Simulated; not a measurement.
Step 3 of the relaxation of C on the Se site in monolayer 1H WSe2, charge 0: positions (Å) and forces (eV/Å). Calculation: PBE, PAW (plane waves to 420 eV). 3×3×1 Γ-centred k-points, no spin polarisation. The relaxation began from host sites, with small random moves.

```
48
Lattice="13.2809 0.0000 0.0000 -6.6404 11.5016 0.0000 0.0000 0.0000 20.0000" Properties=species:S:1:pos:R:3:forces:R:3 pbc="T T T"
W      0.0676     1.8790    10.0924    0.6426   -0.3433    0.3096
C      1.6302     0.9549    11.2586    0.3016    0.1375   -3.9271
Se     1.6646     1.0005     8.3424    0.0020   -0.2383   -0.5269
W     -1.6650     4.8049     9.9980    0.0722   -0.0696    0.0472
Se     0.0157     3.8582    11.6697    0.0184   -0.0231    0.2022
Se    -0.0052     3.8274     8.3300    0.0594   -0.1798    0.3196
W     -3.3179     7.6743    10.0057   -0.0051    0.0483   -0.0905
Se    -1.6631     6.7138    11.6845    0.0396    0.0357   -0.0175
Se    -1.6574     6.7142     8.3248   -0.0417    0.0504    0.0081
W     -4.9601    10.6397    10.0683   -0.2020    0.7440    0.3645
Se    -3.2994     9.6139    11.6804    0.0192   -0.0876    0.1317
Se    -3.3208     9.5909     8.3219   -0.1290    0.1578    0.3248
W      3.2612     1.8792    10.0862   -0.8204   -0.2175    0.3550
Se     4.9984     0.9589    11.6702   -0.0394   -0.1318    0.2523
Se     4.9721     0.9681     8.3231   -0.1635    0.0544    0.3532
W      1.6641     4.8066     9.9860   -0.0050    0.0346    0.2111
Se     3.3128     3.8602    11.6757   -0.0868   -0.1022    0.1675
Se     3.3252     3.8209     8.3323   -0.0274   -0.1637    0.2927
W      0.0000     7.6681    10.0028    0.0252    0.0305    0.0182
Se     1.6609     6.7125    11.6783    0.0267    0.0353   -0.0079
Se     1.6610     6.7172     8.3184   -0.0033   -0.0056   -0.0704
W     -1.6524    10.5467     9.9948    0.1004   -0.0223    0.0576
Se     0.0023     9.5848    11.6816    0.0196    0.0049   -0.0336
Se    -0.0013     9.5795     8.3205    0.0035    0.0434   -0.0305
W      6.6539     1.9194     9.9891   -0.1385   -0.0421    0.0765
Se     8.3024     0.9581    11.6740   -0.0005   -0.0309    0.0051
Se     8.3039     0.9551     8.3149    0.0003   -0.0333   -0.0096
W      4.9831     4.8039     9.9975    0.0061   -0.1129    0.0460
Se     6.6404     3.8325    11.6815   -0.0210    0.0033   -0.0686
Se     6.6386     3.8340     8.3230    0.0045    0.0575   -0.0205
W      3.3227     7.6688     9.9986   -0.0405    0.0304    0.0645
Se     4.9862     6.7117    11.6811   -0.0490    0.0863    0.0085
Se     4.9817     6.7140     8.3259    0.0422    0.0560   -0.0240
W      1.6593    10.5410     9.9976    0.0265    0.0111    0.0152
Se     3.3211     9.5828    11.6766   -0.0200   -0.0189    0.0124
Se     3.3166     9.5843     8.3169    0.0348   -0.0189   -0.0321
W      9.9523     1.9205     9.9927    0.1208   -0.0555    0.0286
Se    11.6104     0.9356    11.6648   -0.0175    0.0068    0.2744
Se    11.6303     0.9645     8.3277    0.1957    0.0508    0.3476
W      8.2998     4.7936    10.0029    0.0098    0.0333   -0.0140
Se     9.9622     3.8362    11.6813    0.0200   -0.0298   -0.0324
Se     9.9595     3.8415     8.3220    0.0256   -0.0265    0.0042
W      6.6433     7.6763    10.0070    0.0148    0.0504   -0.1239
Se     8.3004     6.7114    11.6831    0.0199    0.0584   -0.0013
Se     8.2990     6.7097     8.3196    0.0204    0.0958    0.1634
W      4.9773    10.5341     9.9922   -0.0393    0.0369    0.0644
Se     6.6600     9.6231    11.6709   -0.2379   -0.1389    0.1954
Se     6.6539     9.5957     8.3276    0.2168    0.1385    0.3142
```

The cell's energy here lies 0.92 eV above the relaxed end, reached after 8 steps.
